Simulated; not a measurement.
## Response to strain in Mg2Ge

Start from Mg$_{2}$Ge in the anti-fluorite structure (space group Fm-3m, No. 225).

```yaml
crystal:
  lattice:
    - [0.00000, 3.14325, 3.14325]
    - [3.14325, 0.00000, 3.14325]
    - [3.14325, 3.14325, 0.00000]
  atoms:
    - { symbol: Mg, position: [0.25000, 0.25000, 0.25000] }
    - { symbol: Mg, position: [0.75000, 0.75000, 0.75000] }
    - { symbol: Ge, position: [0.00000, 0.00000, 0.00000] }
```

Cartesian axes are those of the cell as printed.

Strains are applied to the cell and any free atomic positions relax.

Level of theory: Kohn–Sham DFT with the LDA functional, run with PAW and 420 eV plane waves, no SOC.

Notes on the quantities. energy relative to the base: free energy F; pressure: mean of the normal stresses, compression positive.

```json
[
 {"case": "base", "energy relative to the base": "0 meV/atom", "pressure": "0.0 GPa", "volume per atom": "20.70 Å³"},
 {"case": "uniaxial strain ε_zz = −3.00 %", "energy relative to the base": "+7.2 meV/atom", "pressure": "1.8 GPa", "volume per atom": "20.08 Å³"},
 {"case": "uniaxial strain ε_zz = −2.00 %", "energy relative to the base": "+3.2 meV/atom", "pressure": "1.2 GPa", "volume per atom": "20.29 Å³"},
 {"case": "uniaxial strain ε_zz = −1.50 %", "energy relative to the base": "+1.8 meV/atom", "pressure": "0.9 GPa", "volume per atom": "20.39 Å³"},
 {"case": "uniaxial strain ε_zz = −1.00 %", "energy relative to the base": "+0.8 meV/atom", "pressure": "0.6 GPa", "volume per atom": "20.50 Å³"},
 {"case": "uniaxial strain ε_zz = −0.50 %", "energy relative to the base": "+0.2 meV/atom", "pressure": "0.28 GPa", "volume per atom": "20.60 Å³"},
 {"case": "uniaxial strain ε_zz = +0.50 %", "energy relative to the base": "+0.2 meV/atom", "pressure": "-0.28 GPa", "volume per atom": "20.81 Å³"},
 {"case": "uniaxial strain ε_zz = +1.00 %", "energy relative to the base": "+0.8 meV/atom", "pressure": "?", "volume per atom": "20.91 Å³"},
 {"case": "uniaxial strain ε_zz = +2.00 %", "energy relative to the base": "?", "pressure": "?", "volume per atom": "21.12 Å³"},
 {"case": "uniaxial strain ε_zz = +2.50 %", "energy relative to the base": "+4.6 meV/atom", "pressure": "?", "volume per atom": "21.22 Å³"}
]
```

Question: What belongs in the blanks?

Answer: 
- uniaxial strain ε_zz = +1.00 %, pressure: -0.55 GPa
- uniaxial strain ε_zz = +2.00 %, energy relative to the base: +3.0 meV/atom
- uniaxial strain ε_zz = +2.00 %, pressure: -1.06 GPa
- uniaxial strain ε_zz = +2.50 %, pressure: -1.31 GPa

Whether these cells are dynamically stable was not tested. All final runs are without spin polarisation.
